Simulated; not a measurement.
CdS in the zinc blende structure; conventional cell a = 5.927 Å, b = 5.927 Å, c = 5.927 Å, α = 90.00°, β = 90.00°, γ = 90.00°.

The cell was generated from a structure type, relaxed within its symmetry, and need not be the phase found at ambient conditions. Dynamical quadrupoles are not included, which affects long acoustic waves in this non-centrosymmetric crystal.

**Question.** Estimate the lattice thermal conductivity at 100 K from the phonon Boltzmann equation with three-phonon and isotope scattering, DFT at the PBE level (third-order constants from a 54-atom supercell out to 5.4 Å, harmonic mesh 6×6×6, k mesh 6×6×6, scattering mesh 15×15×15).

**Answer.** κ = 74 W/(m K). Four-phonon, boundary and defect scattering are left out; adding them would lower the computed value.
